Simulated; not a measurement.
Consider the following.

```yaml
crystal:
  lattice:
    - [5.03112, 0.00000, 0.00000]
    - [0.00000, 5.03112, 0.00000]
    - [2.51556, -2.51556, 3.40211]
  atoms:
    - { symbol: Sr, position: [0.00000, 0.00000, 0.00000] }
    - { symbol: Cl, position: [0.75000, 0.75000, 0.50000] }
    - { symbol: Cl, position: [0.25000, 0.25000, 0.50000] }
```

No spin polarisation.

Method: PBEsol (plane waves to 420 eV, PAW, spin-orbit coupling left out). k-mesh 8×8×8 (Γ-centred); smearing 0.05 eV (Fermi–Dirac).

Question: Predict the band gap and pressure.

Answer: 
* **Band gap**: 4.85 eV
* **Pressure (mean of the normal stresses, compression positive)**: -1.49 GPa

The cells carry an imposed strain or load. No phonon test of stability was made. The cell was made from SrCl2 in the fluorite structure (space group Fm-3m, No. 225) by this change: biaxial strain +3.00 %, plane normal [001], relaxed out of plane.

The program is a code for electronic structure.
